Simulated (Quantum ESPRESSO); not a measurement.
Output of a Quantum ESPRESSO run (abridged):

```
     G-vector sticks info
     --------------------
     sticks:   dense  smooth     PW     G-vecs:    dense   smooth      PW
     Sum        1287    1037    317                29653    21337    3603

     bravais-lattice index     =            7
     lattice parameter (alat)  =       7.7828  a.u.
     unit-cell volume          =     444.8528 (a.u.)^3
     number of atoms/cell      =            4
     number of atomic types    =            2
     number of electrons       =        70.00
     number of Kohn-Sham states=           42
     kinetic-energy cutoff     =      50.0000  Ry
     charge density cutoff     =     250.0000  Ry
     scf convergence threshold =      1.0E-11
     mixing beta               =       0.7000
     number of iterations used =            8  plain     mixing
     Exchange-correlation= SLA  PZ   NOGX NOGC
                           (   1   1   0   0   0   0   0)

     crystal axes: (cart. coord. in units of alat)
               a(1) = (   0.500000  -0.500000   0.943645 )
               a(2) = (   0.500000   0.500000   0.943645 )
               a(3) = (  -0.500000  -0.500000   0.943645 )

     reciprocal axes: (cart. coord. in units 2 pi/alat)
               b(1) = (  1.000000 -1.000000  0.000000 )
               b(2) = (  0.000000  1.000000  0.529860 )
               b(3) = ( -1.000000  0.000000  0.529860 )

     ./mg_lda_v1.4.uspp.F.UPF
     Pseudo is Ultrasoft, Zval = 10.0
     Using radial grid of  821 points,  7 beta functions with:
     Q(r) pseudized with  8 coefficients,  rinner =    1.200   1.200   1.200
                                                       1.200   1.200

     ./zn_lda_v1.uspp.F.UPF
     Pseudo is Ultrasoft, Zval = 20.0
     Using radial grid of  943 points,  6 beta functions with:
     Q(r) pseudized with  8 coefficients,  rinner =    1.100   1.100   1.100
                                                       1.100   1.100

     atomic species   valence    mass     pseudopotential
     Mg               10.00    24.30500     Mg( 1.00)
     Zn               20.00    65.38000     Zn( 1.00)

     16 Sym. Ops., with inversion, found

   Cartesian axes

     site n.     atom                  positions (alat units)
         1        Mg     tau(   1) = (   0.0000000   0.0000000   0.0000000  )
         2        Zn     tau(   2) = (   0.0000000   0.0000000   0.9436455  )
         3        Zn     tau(   3) = (   0.0000000   0.5000000   0.4718227  )
         4        Zn     tau(   4) = (  -0.5000000   0.0000000   0.4718227  )

     number of k points=    40  Marzari-Vanderbilt smearing, width (Ry)=  0.0200
                       cart. coord. in units 2pi/alat
        k(    1) = (   0.0000000   0.0000000   0.0000000), wk =   0.0058309
        k(    2) = (  -0.1428571   0.0000000   0.0756943), wk =   0.0466472
        k(    3) = (  -0.2857143   0.0000000   0.1513886), wk =   0.0466472
   [... 37 lines left out ...]

     Dense  grid:    29653 G-vectors     FFT dimensions: (  48,  48,  48)

     Smooth grid:    21337 G-vectors     FFT dimensions: (  45,  45,  45)

     Initial potential from superposition of free atoms

     starting charge      69.6995, renormalised to      70.0000

     Self-consistent Calculation

     iteration #  1     ecut=    50.00 Ry     beta= 0.70
     Davidson diagonalization with overlap
     ethr =  1.00E-02,  avg # of iterations =  4.1

     Threshold (ethr) on eigenvalues was too large:
     Diagonalizing with lowered threshold

     Davidson diagonalization with overlap
     ethr =  8.95E-04,  avg # of iterations =  1.2

     total energy              =   -1508.42938519 Ry
     estimated scf accuracy    <       0.60147225 Ry

     iteration #  2     ecut=    50.00 Ry     beta= 0.70
     Davidson diagonalization with overlap
     ethr =  8.59E-04,  avg # of iterations =  3.0

     total energy              =   -1508.59254791 Ry
     estimated scf accuracy    <       1.17783069 Ry

     iteration #  3     ecut=    50.00 Ry     beta= 0.70
     Davidson diagonalization with overlap
     ethr =  8.59E-04,  avg # of iterations =  2.0

     total energy              =   -1508.77888806 Ry
     estimated scf accuracy    <       0.00880800 Ry

   [... 4 blocks of this kind left out ...]

     iteration #  8     ecut=    50.00 Ry     beta= 0.70
     Davidson diagonalization with overlap
     ethr =  7.66E-11,  avg # of iterations =  2.0

     total energy              =   -1508.78217310 Ry
     estimated scf accuracy    <          5.1E-09 Ry

     iteration #  9     ecut=    50.00 Ry     beta= 0.70
     Davidson diagonalization with overlap
     ethr =  7.32E-12,  avg # of iterations =  2.0

     End of self-consistent calculation

          k = 0.0000 0.0000 0.0000 (  2697 PWs)   bands (ev):

  -114.6962-114.6956-114.6723 -69.3231 -69.3218 -69.3060 -69.3060 -69.3014
   -69.3014 -69.2945 -69.2945 -69.2702 -64.4330 -31.8761 -31.8686 -31.8686
     1.3991   3.0147   3.0462   3.1352   3.2816   3.2816   3.3262   3.3262
     3.3994   3.6263   3.6997   3.7531   3.8057   3.8128   3.8128   3.9667
    10.8152  12.4153  12.4153  12.5517  12.9198  13.3577  13.3577  13.4559
    14.8424  15.5428

          k =-0.1429 0.0000 0.0757 (  2651 PWs)   bands (ev):

  -114.6961-114.6956-114.6723 -69.3229 -69.3218 -69.3057 -69.3057 -69.3016
   -69.3013 -69.2945 -69.2944 -69.2701 -64.4330 -31.8761 -31.8687 -31.8686
     1.6333   3.0429   3.0751   3.1623   3.2346   3.2380   3.3725   3.3728
     3.4119   3.6279   3.6960   3.7476   3.7619   3.7928   3.7965   3.9417
     9.9981  10.5194  11.7314  12.2321  13.2373  13.8370  13.9948  15.1189
    15.9366  17.0083

   [... 38 blocks of this kind left out ...]

     the Fermi energy is    10.8702 ev

!    total energy              =   -1508.78217310 Ry
     estimated scf accuracy    <          9.1E-12 Ry
     smearing contrib. (-TS)   =      -0.00023888 Ry
     internal energy E=F+TS    =   -1508.78193422 Ry

     The total energy is F=E-TS. E is the sum of the following terms:
     one-electron contribution =   -1250.70086512 Ry
     hartree contribution      =     641.21429713 Ry
     xc contribution           =    -140.92412270 Ry
     ewald contribution        =    -758.37124353 Ry

     convergence has been achieved in   9 iterations

     Forces acting on atoms (cartesian axes, Ry/au):

     atom    1 type  1   force =     0.00000000    0.00000000   -0.00000000
   [... zero for the other atoms too ...]

     Total force =     0.000000     Total SCF correction =     0.000000

          total   stress  (Ry/bohr**3)                   (kbar)     P=      -67.46
  -0.00049490  -0.00000000  -0.00000000          -72.80       -0.00       -0.00
  -0.00000000  -0.00049490   0.00000000           -0.00      -72.80        0.00
  -0.00000000   0.00000000  -0.00038600           -0.00        0.00      -56.78

   JOB DONE.
```

Question: Write an input that gives this output.

Answer: Other spellings and defaults could give the same log, and not every line can be read from it. The input that was run (DFT, LDA (PZ), plane waves, GBRV 1.5 ultrasoft (LDA) pseudopotentials):

```fortran
&CONTROL
    calculation = 'scf'
    prefix = 'MgZn3'
    outdir = './out'
    pseudo_dir = './'
    tprnfor = .true.
    tstress = .true.
/
&SYSTEM
    ibrav = 7
    A = 4.118480000
    C = 7.772770000
    nat = 4
    ntyp = 2
    ecutwfc = 50
    ecutrho = 250
    occupations = 'smearing'
    smearing = 'marzari-vanderbilt'
    degauss = 0.019992
/
&ELECTRONS
    conv_thr = 1.0e-11
/
ATOMIC_SPECIES
Mg    24.3050  mg_lda_v1.4.uspp.F.UPF
Zn    65.3800  zn_lda_v1.uspp.F.UPF
ATOMIC_POSITIONS {crystal}
Mg    0.000000000    0.000000000    0.000000000
Zn    0.000000000    0.500000000    0.500000000
Zn   -0.500000000    0.750000000    0.250000000
Zn   -0.500000000    0.250000000    0.750000000
K_POINTS {automatic}
7 7 7  0 0 0
```

The starting cell comes from a database of computed structures (which also holds hypothetical and non-ambient phases and stackings), without a prior relaxation at this level. With a pressure of about -7 GPa the cell is away from its equilibrium volume at this level.
